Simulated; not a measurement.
**PBE against r2SCAN: KTaO3, O interstitial**

The reference is a 15-atom supercell of KTaO3 in the cubic perovskite structure (space group Pm-3m, No. 221; a = 4.024 Å) at its relaxed geometry.

(Cell as relaxed with PBE.)

Levels (PAW): PBE (420 eV, no spin-orbit coupling); r2SCAN (500 eV, no spin-orbit coupling).

Each level relaxes its own structure.

Now apply this change: one O atom is added in an open site, starting 1.74 Å from the nearest host atom, atoms relaxed at fixed cell, starting from a slightly rattled geometry.

| quantity | PBE | r2SCAN |
|---|---|---|
| final site of the added atom | 1 O at 1.45 Å and 1 Ta at 1.95 Å and 3 K at 2.40–3.59 Å | (withheld) |
| largest displacement of a host atom from its site in the perfect cell | 0.31 Å | (withheld) |
| pressure | 8.3 GPa | (withheld) |

Task: Given the PBE results, estimate those of r2SCAN.

Result: 
- final site of the added atom, r2SCAN: 1 O at 1.44 Å and 1 Ta at 1.95 Å and 3 K at 2.39–3.53 Å
- largest displacement of a host atom from its site in the perfect cell, r2SCAN: 0.34 Å
- pressure, r2SCAN: 8.5 GPa

They agree on the kind of final site: the added atom pairs with one host O and binds to one Ta, with nearly the same distances. PBE's largest displacement of a host atom from its site in the perfect cell lies 0.038 Å below r2SCAN's. Neither level is exact; r2SCAN is the comparison here, not a measurement.

In so small a cell the defect repeats every few ångströms: this is an ordered compound, not a dilute defect. Both runs started with a small magnetic moment and ended non-magnetic. The added atom started 1.74 Å from the nearest host atom in PBE's cell and 1.73 Å in r2SCAN's slightly smaller one.
